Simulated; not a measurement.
# The (11-20) surface of bulk 2H MoS2 in its 1x1 cell (cut with top plane 2 Mo + 4 S, bottom plane 2 Mo + 4 S), outermost plane spacing 1.57 Å in the ideal cut

Level of theory: PBE with D3(BJ) dispersion (plane waves to 420 eV, PAW).

Slab: 48 atoms, Mo16S32, 11.0 Å thick at the start; k 5x2x1, smearing 0.025 eV, dipole-corrected; all atoms relaxed; held to the start's symmetry, so lower structures may exist; no spin, no spin-orbit, no U.

```json
{
  "surface energy (mean of both faces)": "2.25 J/m²",
  "surface_energy_before_relaxation": "2.40 J/m²",
  "ionisation potential (bulk valence edge below the top vacuum level)": "4.44 eV",
  "electron affinity (the ionisation potential less the bulk band gap)": "3.67 eV",
  "energy_released_by_relaxation": "1.23 eV",
  "cost": "around 100 core-minutes (rough)"
}
```
